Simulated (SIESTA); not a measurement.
Several settings converged on InTe (Fm-3m, the high-pressure rock-salt phase, 2 atoms in the cell)

```
InTe
1.0
    0.00000     3.10423     3.10423
    3.10423     0.00000     3.10423
    3.10423     3.10423     0.00000
In Te
1 1
Cartesian
  0.00000   0.00000   0.00000
  3.10423   3.10423   3.10423
```

Base method: SIESTA with LDA PW92, numerical atomic orbitals DZP, PseudoDojo LDA standard norm-conserving potentials (rewritten from UPF to PSML).

Base settings: XC.functional = LDA; XC.authors = PW92; potentials = PseudoDojo LDA standard; PAO.BasisSize = DZP; PAO.EnergyShift = 0.01 Ry; MeshCutoff = 400 Ry; kgrid.MonkhorstPack = 3 3 3; OccupationFunction = FD; ElectronicTemperature = 100 meV; MaxSCFIterations = 150.

**The cutoff of the real-space grid**

The second cell is the first with its lattice scaled by 0.98.

The k-point mesh stays at the base's, so the ladder's end is converged at best in this setting alone.

Only quantities that move along the ladder and can be compared are tabulated.

```csv
MeshCutoff,energy of the compressed cell less the first (meV/atom),pressure (GPa)
180 Ry (194 Ry used),-4.59,-2.07
220 Ry (220 Ry used),-4.22,-2.03
240 Ry (279 Ry used),-4.86,-1.89
320 Ry (344 Ry used),-4.81,-1.99
480 Ry (496 Ry used),-4.74,-1.96
600 Ry (627 Ry used),-4.78,-1.99
700 Ry (774 Ry used),-4.71,-1.98
800 Ry (881 Ry used),-4.75,-1.93
960 Ry (1115 Ry used),-4.69,-1.97
```

Coarsest MeshCutoff that holds the energy of the compressed cell less the first within 0.2 meV/atom of the last step, with all finer ones: 240 Ry (279 Ry used); the step before is off by 0.47 meV/atom.

Coarsest MeshCutoff that holds the pressure within 0.05 GPa: not settled: the last two steps still differ by 0.04 GPa, over half the tolerance, so the ladder does not show it.

**The setting basis size**

Level: DFT, LDA PW92, numerical atomic orbitals from SZ to TZDP, PseudoDojo LDA standard norm-conserving potentials (rewritten from UPF to PSML).

Moved along: PAO.BasisSize.

The second cell is the first with its lattice scaled by 0.98.

The mesh stays at the base's, so the ladder's end is converged at best in this setting alone.

The sets are ordered by size and need not be nested.

Only quantities that move along the ladder and can be compared are tabulated.

```tsv
basis (functions)	energy of the compressed cell less the first (meV/atom)	pressure (GPa)
SZ (18)	32.48	1.02
DZ (26)	-7.84	-2.31
SZP (28)	2.10	-1.47
DZP (36)	-4.74	-1.96
TZP (44)	-3.14	-1.73
TZDP (54)	0.20	-1.41
```

State of the pressure at the end of the ladder: still drifting one way, by 0.56 GPa over the last two steps, so the last step is no safe reference.

Coarsest basis (functions) that holds the energy of the compressed cell less the first within 1 meV/atom: not settled: the last two steps still differ by 3.3 meV/atom, over half the tolerance, so the ladder does not show it.

On the base run: the starting cell comes from a database of computed structures (which also holds hypothetical and non-ambient phases and stackings), without a prior relaxation at this level. Its lattice was rescaled by up to half a per cent. Values carry the incompleteness of an atom-centred basis. Without a gap this mesh is coarse (it stands for a supercell whose shortest vector is 13 Å).

Left out of this page: 7 runs of the series outside the window shown, repeating another row's setting, or not comparable.
